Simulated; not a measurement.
A computed series for YN: response to strain

Consider YN in the rock salt structure (space group Fm-3m, No. 225; a = 4.896 Å). Axes: x, y, z lie along the cube axes.

Strains are applied to the cell and any free atomic positions relax; under biaxial strain the out-of-plane vector relaxes too.

Method: Kohn–Sham DFT with the r2SCAN functional, run with PAW and 500 eV plane waves, without spin-orbit coupling.

Notes on the quantities. pressure: mean of the normal stresses, compression positive.

| case | ratio −ε⊥/ε∥ | pressure |
|---|---|---|
| base | – | 0.00 GPa |
| biaxial strain +0.50 %, plane normal [001], relaxed out of plane | – | -1.21 GPa |
| biaxial strain +1.00 %, plane normal [001], relaxed out of plane | 0.51 | [?] |
| biaxial strain +1.50 %, plane normal [001], relaxed out of plane | 0.50 | [?] |
| biaxial strain +2.00 %, plane normal [001], relaxed out of plane | 0.49 | -4.42 GPa |
| biaxial strain +2.50 %, plane normal [001], relaxed out of plane | 0.49 | -5.35 GPa |
| biaxial strain +3.00 %, plane normal [001], relaxed out of plane | [?] | [?] |

**Question.** Fill in the withheld entries from the trend.

**Answer.** 
- biaxial strain +1.00 %, plane normal [001], relaxed out of plane, pressure: -2.35 GPa
- biaxial strain +1.50 %, plane normal [001], relaxed out of plane, pressure: -3.42 GPa
- biaxial strain +3.00 %, plane normal [001], relaxed out of plane, ratio −ε⊥/ε∥: 0.48
- biaxial strain +3.00 %, plane normal [001], relaxed out of plane, pressure: -6.22 GPa

Whether these cells are dynamically stable was not tested.
